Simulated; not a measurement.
Start of a relaxation of (BaO)6/(LiBr)6 rock salt (001) superlattice on LiBr:

```xyz
24
Lattice="3.8962 0.0000 0.0000 0.0000 3.8962 0.0000 0.0000 0.0000 33.5700" Properties=species:S:1:pos:R:3 pbc="T T T"
Ba     0.0000     0.0000     0.0000
O      1.9481     1.9481     0.0000
Ba     1.9481     1.9481     2.8400
O      0.0000     0.0000     2.8400
Ba     0.0000     0.0000     5.6800
O      1.9481     1.9481     5.6800
Ba     1.9481     1.9481     8.5200
O      0.0000     0.0000     8.5200
Ba     0.0000     0.0000    11.3600
O      1.9481     1.9481    11.3600
Ba     1.9481     1.9481    14.2000
O      0.0000     0.0000    14.2000
Li     0.0000     0.0000    16.9975
Br     1.9481     1.9481    16.9975
Li     1.9481     1.9481    19.7525
Br     0.0000     0.0000    19.7525
Li     0.0000     0.0000    22.5075
Br     1.9481     1.9481    22.5075
Li     1.9481     1.9481    25.2625
Br     0.0000     0.0000    25.2625
Li     0.0000     0.0000    28.0175
Br     1.9481     1.9481    28.0175
Li     1.9481     1.9481    30.7725
Br     0.0000     0.0000    30.7725
```

Computed with PBE (plane waves to 420 eV, PAW). No spin–orbit coupling. Its k-point mesh 6×6×1, Fermi–Dirac width 0.01 eV.

Held fixed: cell quantities a, b, angles; free forces relaxed under 0.02 eV/Å.

Task: What does it relax into, and how much energy is released?

Result: The energy falls by 0.952 eV, and the end has space group P4/nmm, which the start had and the run cannot lower.

```xyz
24
Lattice="3.8962 0.0000 0.0000 0.0000 3.8962 0.0000 0.0000 0.0000 34.5440" Properties=species:S:1:pos:R:3 pbc="T T T"
Ba     0.0000     0.0000     0.2974
O      1.9481     1.9481     0.1920
Ba     1.9481     1.9481     3.0861
O      0.0000     0.0000     3.1274
Ba     0.0000     0.0000     5.8949
O      1.9481     1.9481     5.8682
Ba     1.9481     1.9481     8.7172
O      0.0000     0.0000     8.7438
Ba     0.0000     0.0000    11.5259
O      1.9481     1.9481    11.4846
Ba     1.9481     1.9481    14.3146
O      0.0000     0.0000    14.4200
Li     0.0000     0.0000    16.5531
Br     1.9481     1.9481    17.3856
Li     1.9481     1.9481    20.5803
Br     0.0000     0.0000    20.4048
Li     0.0000     0.0000    23.1101
Br     1.9481     1.9481    23.2118
Li     1.9481     1.9481    26.0459
Br     0.0000     0.0000    25.9443
Li     0.0000     0.0000    28.5757
Br     1.9481     1.9481    28.7512
Li     1.9481     1.9481    32.6030
Br     0.0000     0.0000    31.7705
```
